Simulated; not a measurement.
How far PBE and r2SCAN part for Fe, 2 layers

Consider Fe in the bcc (W type) structure (space group Im-3m, No. 229; a = 2.8318 Å; ferromagnetic). Axes: x, y, z lie along the cube axes.

(Cell as relaxed with PBE.)

Levels (PAW): PBE (420 eV, without spin-orbit coupling); r2SCAN (500 eV, no spin-orbit coupling).

Each level relaxes its own structure.

| base | PBE | r2SCAN |
|---|---|---|
| volume per atom | 11.35 Å³ | 11.75 Å³ |
| lattice parameter a | 2.832 Å | 2.865 Å |
| band gap | zero | zero |
| largest site moment | 2.22 μB | 2.79 μB |

Perturbation: a free-standing slab of 2 layers (2 atoms, 1 a layer) is cut normal to [110], with 15 Å of vacuum and the in-plane cell held at bulk.

| quantity | PBE | r2SCAN |
|---|---|---|
| excess energy per area of both faces (slab less bulk energy over the cell's area: twice a surface energy) (uncertain by up to 0.06 J/m²) | 4.94 J/m² | [?] |
| largest site moment | 2.59 μB | [?] |
| shortest interatomic distance | 2.424 Å | [?] |
| magnetic state | ferromagnetic | [?] |

**Question.** Given the PBE results, estimate those of r2SCAN.

**Answer.** 
- excess energy per area of both faces (slab less bulk energy over the cell's area: twice a surface energy) (uncertain by up to 0.06 J/m²), r2SCAN: 5.05 J/m²
- largest site moment, r2SCAN: 2.90 μB
- shortest interatomic distance, r2SCAN: 2.407 Å
- magnetic state, r2SCAN: ferromagnetic

PBE's excess energy per area of both faces lies 0.11 J/m² below r2SCAN's; PBE's largest site moment lies 0.31 μB below r2SCAN's; PBE's shortest interatomic distance lies 0.0165 Å above r2SCAN's (0.7 %); the two agree on the magnetic state. Neither level is exact; r2SCAN is the comparison here, not a measurement.

The magnetic state is the one reached from the starting moments; the real material's order can differ, and small cells can't hold many antiferromagnetic ones. Slab and bulk use different k-meshes, which limits the precision of the excess energy. No phonon test of stability was made.
